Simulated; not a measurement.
Start from MoSe$_{2}$ in the 2H-MoS2 type structure (space group P6_3/mmc, No. 194; layered, stacked along the Cartesian z axis).

```
CELL_PARAMETERS angstrom
      3.30492     0.00000     0.00000
     -1.65246     2.86214     0.00000
      0.00000     0.00000    13.09141
ATOMIC_POSITIONS crystal
  Mo 0.33333 0.66667 0.25000
  Mo 0.66667 0.33333 0.75000
  Se 0.33333 0.66667 0.62343
  Se 0.66667 0.33333 0.12343
  Se 0.66667 0.33333 0.37657
  Se 0.33333 0.66667 0.87657
```

The other end (x = 1) is MoS2 (space group P6_3/mmc, No. 194; layered, stacked along the Cartesian z axis): 18.07 Å³/atom, gap 1.01 eV.

The values are results of r2SCAN+rVV10 (PAW, no spin-orbit coupling), earlier PAW set, not measurements.

S replaces a fraction x of Se; each row is one arrangement (x, atoms in the cell, starting space group or random), fully relaxed.

One change was made to it. Results:

The band gap decreases by 0.487 eV to 0.50 eV; the valence-band top at Γ (three highest levels, from the VBM) changes from 0.00, -0.98, -1.03 eV to 0.00, -0.55, -0.76 eV; the mean first-shell distances comes out as Se–Mo 2.521 Å (end compound 2.527 Å), S–Mo 2.415 Å (end compound 2.404 Å); the gap character (in this cell's own zone, which can be folded) comes out as indirect, Γ → K.

**Question.** What was done to the base?
A) x(S) = 0.5, 12 atoms, Pm
B) x(S) = 0.375, 12 atoms, P3m1
C) x(S) = 0.625, 12 atoms, Pm

**Answer.** B, x(S) = 0.375, 12 atoms, P3m1. For comparison, the band gap in the other runs: x(S) = 0.625, 12 atoms, Pm gives 0.75 eV; x(S) = 0.5, 12 atoms, Pm gives 0.88 eV.

These are small ordered cells, not random alloys; other orderings at the same x differ. No phonon test of stability was made. k-point labels follow each cell's own Brillouin zone.
